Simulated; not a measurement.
The parent structure is BaTiO3 in the cubic perovskite structure (space group Pm-3m, No. 221).

```xyz
5
Lattice="4.0192 0.0000 0.0000 0.0000 4.0192 0.0000 0.0000 0.0000 4.0192" Properties=species:S:1:pos:R:3 pbc="T T T"
Ba     0.0000     0.0000     0.0000
Ti     2.0096     2.0096     2.0096
O      2.0096     0.0000     2.0096
O      0.0000     2.0096     2.0096
O      2.0096     2.0096     0.0000
```

Cartesian axes are those of the cell as printed.

Method: DFT with PBE, PAW potentials and a 420 eV plane-wave cutoff, no SOC.

Base values:

- Smallest direct gap = 1.90 eV
- Band gap = 1.78 eV

Now apply this change: tensor shear ε_xy = +0.67 % (engineering shear γ = 0.0134), atoms relaxed at fixed cell.

**Question.** Predict the new smallest direct gap.

**Answer.** The smallest direct gap decreases by 0.06 eV, from 1.90 eV to 1.84 eV.

**Question.** What does the calculation give for the stress after the change?

**Answer.** The stress (xx, yy, zz, yz, xz, xy; compression positive) comes out as (0.02, 0.02, 0.01, 0.00, 0.00, -1.60) GPa.

**Question.** How does this affect the band gap?

**Answer.** The band gap shrinks by 0.035 eV (1.78 eV → 1.75 eV).

**Question.** How does this affect the energy relative to the base?

**Answer.** The energy increases by 0.8 meV/atom.

The cells carry an imposed strain or load. Stability against distortions was not tested. The final runs are not spin-polarised. Many cubic perovskites are stable only at high temperature; tilts and polar distortions were not tested. This is not the structure that BaTiO3 has at room temperature and ambient pressure.
